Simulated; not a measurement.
Model: alpha-Al2O3(0001), fully hydroxylated, (sqrt3 x sqrt3)R30 cell, 3 oxygen layers, lowest OH layer fixed; cell 8.3 x 8.3 Å at 120°; about 4 Å thick over the host's atoms, 18 atoms held. Calculation: PBE-D3(BJ) (plane waves to 420 eV, PAW). Sampling: 1x1x1 k points. The slab states are spin-polarised. No Hubbard U. Results hold for this slab, coverage and mesh. No zero-point or entropy terms are included. Each state was relaxed from one prepared geometry.

One H2O a cell is brought to the surface left by an earlier step (the surface fragment of MoCl5 exchanges a second ligand with a neighbouring O-H group), after HCl has left. Relaxed result near the molecule:

```
atom     x (Å)  y (Å)   z (Å)
------  ------  -----  ------
O(1)    -1.844  2.808   6.280
O(3)    -3.888  4.201   6.352
O(5)    -1.586  0.057   6.144
O(6)    -1.622  5.427   6.117
O(7)    -4.072  1.471   6.231
O(8)    -6.441  2.808   6.116
Al(9)   -2.426  1.399   5.267
Al(13)  -2.360  4.147   4.937
H(53)   -1.381  0.245   7.075
H(54)   -1.623  5.182   7.062
H(55)   -4.784  2.091   5.928
H(56)   -6.379  3.006   7.073
Mo(a0)  -3.238  3.026   7.634
Cl(a2)  -2.677  1.154   8.860
Cl(a3)  -2.069  4.443   9.013
Cl(a4)  -5.278  3.334   8.851
O(c0)   -3.701  2.668  11.852
H(c1)   -4.302  2.940  11.137
H(c2)   -3.634  3.456  12.414
```

Task: What is the adsorption energy against the free H2O and the slab before, and how much of it is dispersion?

Result: -0.13 eV (negative: bound); the D3 term gives -0.07 eV of it. Its closest contacts to the rest of the cell: H(c1)...Cl(a4) 2.52 Å, H(c1)...Cl(a2) 3.32 Å, H(c1)...Cl(a3) 3.43 Å.

Here MoCl5 is the monomer.
